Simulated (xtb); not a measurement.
xtb 6.7.1, GFN2-xTB: CC1(C)c2ccccc2-c2ccc(-c3sc(-c4c5ccccc5cc5ccccc45)c4c3OCCO4)cc21, 64 atoms. The geometry is a generated start, not checked to be a minimum at this level.

```text
64

C     -4.956900    -2.026200     0.406000
C     -4.981200    -0.642600    -0.253300
C     -5.193700    -0.757900    -1.767000
C     -6.048100     0.250800     0.384600
C     -7.423200     0.065700     0.427100
C     -8.200100     1.028500     1.074100
C     -7.603200     2.153600     1.665400
... (54 lines of coordinates left out) ...
H      2.558300    -1.043400    -4.407800
H      2.043200     0.579400    -3.906000
H     -2.169800    -1.087200    -0.818700
```

```bash
OMP_NUM_THREADS=16 xtb in.xyz --gfn 2 --ohess -P 16 --norestart
```

The program reports basis functions: 184, valence electrons: 184.

It runs on a single node (AMD EPYC (Zen 5), 96 cores on 1 socket, no SMT, 12 L3 cache groups; 94 cores' worth of CPU time may be used).

On 16 threads, 16 BLAS threads this takes 41 s. Wall times, medians of two to five repeats, each run alone on the node (launch to exit). Unless noted, each process is bound to its own block of adjacent cores. The build: conda-forge: gfortran, OpenMP (GNU), OpenBLAS with its own threads; another build can shift the numbers. Scratch files lie in a memory file system. This build's BLAS runs threads of its own beside OpenMP's, on the same cores; «BLAS threads» counts them.

Problem. Speed this job up; the result has to stay within 1.0 meV/atom in energy, 2.0 cm⁻¹ in frequencies (largest shift). Keep to 16 cores.

Solution. One answer among several that fit: going from 16 threads, 16 BLAS threads to 16 threads, 1 BLAS thread, the fastest of the measured ones that keep the result.

```diff
-OMP_NUM_THREADS=16 xtb in.xyz --gfn 2 --ohess -P 16 --norestart
+OMP_NUM_THREADS=16 OPENBLAS_NUM_THREADS=1 xtb in.xyz --gfn 2 --ohess -P 16 --norestart
```

Time: 41 s to 3.6 s (11× as fast). The largest move is in Hessian by displaced gradients: 21 s to 1.8 s. The slower run has 16 BLAS threads beside the program's own on the same cores, and burns 12 times the CPU time. These two results differ by: energy under 0.001 meV/atom, frequencies (largest shift) equal as printed. Others tried: 16 threads, 2 BLAS threads (16 s).
